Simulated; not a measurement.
F on the 1x1 (001) (indexed on the two-atom tetragonal cell) surface of TiAl (cut with top plane Ti), one in a 2x2 cell, energies for each (31.9 Å²). Energies are against ½ F2(g), without zero-point or thermal terms; each row is named by its start.

Method: PBE (plane waves to 420 eV, PAW).

Q: Which site binds most strongly?
A. hollow Ti-Ti-Ti-Ti over Al at depth 1.9 Å
B. bridge Ti-Ti (span 2.8 Å)
C. top Ti

A: B, bridge Ti-Ti (span 2.8 Å). Adsorption energies: bridge Ti-Ti (span 2.8 Å) -5.01 eV; hollow Ti-Ti-Ti-Ti over Al at depth 1.9 Å -4.93 eV; top Ti -4.59 eV.
